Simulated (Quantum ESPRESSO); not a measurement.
Convergence series on the (001) slab of As (cut from a parent of space group no. 166; 6 atoms in the cell)

```
CELL_PARAMETERS angstrom
      3.68611     0.00000     0.00000
     -1.84305     3.19226     0.00000
      0.00000     0.00000    18.69250
ATOMIC_POSITIONS crystal
  As 0.00000 0.00000 0.73251
  As 0.66667 0.33333 0.66383
  As 0.66667 0.33333 0.33617
  As 0.33333 0.66667 0.26749
  As 0.33333 0.66667 0.53434
  As 0.00000 0.00000 0.46566
```

Computed with LDA (PZ), GBRV 1.5 ultrasoft (LDA) pseudopotentials (plane waves; Quantum ESPRESSO).

The starting cell comes from a database of computed structures (which also holds hypothetical and non-ambient phases and stackings), without a prior relaxation at this level. The slab is cut from that crystal, and its faces are unrelaxed. Its lattice was rescaled in the plane by a random factor within 2.5 % of one. Spin polarisation is off, though cut faces can carry moments; the slab shows no gap.

Held fixed: ecutwfc = 40 Ry; ecutrho = 200 Ry; occupations = smearing; smearing = cold; degauss = 0.0036749 Ry; mixing_mode = local-TF; potentials = {As: as_lda_v1.uspp.F.UPF}; K_POINTS = automatic 7 7 1 0 0 0; tefield = true; dipfield = true; edir = 3; emaxpos = 0.97; eopreg = 0.05; eamp = 0; conv_thr = 1e-10 Ry; mixing_beta = 0.3.

ΔF is the free energy per atom less that of the last row (28.0).

```json
[
 {"vacuum between outermost atoms (Å)": "5.0", "ΔF (meV/atom)": "-2.8", "largest force (eV/Å)": "0.593", "plane waves": "4671", "iterations": "18"},
 {"vacuum between outermost atoms (Å)": "6.0", "ΔF (meV/atom)": "-0.27", "largest force (eV/Å)": "0.574", "plane waves": "5009", "iterations": "20"},
 {"vacuum between outermost atoms (Å)": "8.0", "ΔF (meV/atom)": "0.09", "largest force (eV/Å)": "0.560", "plane waves": "5689", "iterations": "17"},
 {"vacuum between outermost atoms (Å)": "10.0", "ΔF (meV/atom)": "0.00", "largest force (eV/Å)": "0.558", "plane waves": "6364", "iterations": "18"},
 {"vacuum between outermost atoms (Å)": "12.0", "ΔF (meV/atom)": "0.00", "largest force (eV/Å)": "0.557", "plane waves": "7053", "iterations": "22"},
 {"vacuum between outermost atoms (Å)": "15.0", "ΔF (meV/atom)": "0.00", "largest force (eV/Å)": "0.557", "plane waves": "8066", "iterations": "22"},
 {"vacuum between outermost atoms (Å)": "18.0", "ΔF (meV/atom)": "0.00", "largest force (eV/Å)": "0.557", "plane waves": "9085", "iterations": "21"},
 {"vacuum between outermost atoms (Å)": "22.0", "ΔF (meV/atom)": "-0.01", "largest force (eV/Å)": "0.557", "plane waves": "10457", "iterations": "21"},
 {"vacuum between outermost atoms (Å)": "28.0", "ΔF (meV/atom)": "0.00", "largest force (eV/Å)": "0.558", "plane waves": "12485", "iterations": "25"}
]
```

Energy within 1 meV/atom of the last row: from vacuum between outermost atoms (Å) = 6.0 on; the one before it is off by 2.8 meV/atom.

Largest force within 0.005 eV/Å of the last row: from vacuum between outermost atoms (Å) = 8.0 on; the one before it is off by 0.016 eV/Å. The value it settles on is 0.558 eV/Å at this level of theory and with the other settings as held.

Left out of this page: 2 runs of the series unsound by tests on forces, stress, charge or solver warnings; 1 run of the series outside the window shown, repeating another row's setting, or not comparable.
